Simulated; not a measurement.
Phonon-limited resistivity of RhSi (P2_13) against temperature in μΩ·cm, PBEsol, DFPT electron-phonon coupling, linearised Boltzmann equation run with an electronic-structure code, harmonic crystal at a fixed cell.

| T | ρ |
|---|---|
| 50 K | 1.82 |
| 77 K | 6.6 |
| 100 K | 12.2 |
| 150 K | ? |
| 200 K | ? |
| 250 K | 52 |
| 273 K | 57 |
| 300 K | 62 |
| 350 K | 70 |
| 400 K | 78 |
| 500 K | 89 |
| 600 K | 99 |

Question: Some entries are withheld; supply them.

Answer: 
- 150 K, ρ: 26
- 200 K, ρ: 39

A metal at this level (no band gap). Only scattering by harmonic phonons is included (no impurities, grain boundaries, electron-electron scattering or thermal expansion). Spin-orbit coupling is left out. Few carriers conduct, so the values hang on small band overlaps. Halving the electron mesh (20x20x20) moves the resistivity by up to 8 %. Smearing 0.20 eV; phonons on a 3x3x3 q mesh, which this run doesn't test and which matters most at low temperature.

Computed structure with no diffraction record at hand here (it may be known, metastable or hypothetical): RhSi (P2_13).
